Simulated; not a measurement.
The reference is InP in the zinc blende structure (space group F-43m, No. 216; a = 5.8784 Å). Axes: x, y, z lie along the cube axes.

Level of theory: DFT with PBEsol, PAW potentials and a 420 eV plane-wave cutoff, spin-orbit coupling left out.

Strains are applied to the cell and any free atomic positions relax.

One change was made to it. Results:

| quantity | base | after |
|---|---|---|
| band gap | 0.57 eV | 0.60 eV |
| energy relative to the base (free energy F) | 0 meV/atom | +1.7 meV/atom |
| electron mass | 0.046 mₑ (at Γ) | 0.048 mₑ along z, 0.052 mₑ across (at Γ) |

What was done to the base?
(A) uniaxial strain ε_zz = +2.00 %
(B) uniaxial strain ε_zz = −2.00 %
(C) uniaxial strain ε_zz = +1.00 %
(D) uniaxial strain ε_zz = +3.00 %
(E) uniaxial strain ε_zz = −1.50 %

E, uniaxial strain ε_zz = −1.50 %. For comparison, the electron mass in the other runs: uniaxial strain ε_zz = +3.00 % gives 0.039 mₑ along z, 0.031 mₑ across (at Γ); uniaxial strain ε_zz = −2.00 % gives 0.050 mₑ along z, 0.055 mₑ across (at Γ); uniaxial strain ε_zz = +2.00 % gives 0.041 mₑ along z, 0.036 mₑ across (at Γ); uniaxial strain ε_zz = +1.00 % gives 0.044 mₑ along z, 0.041 mₑ across (at Γ).

Effective masses come from finite differences of ±0.01 Å⁻¹. No phonon test of stability was made.
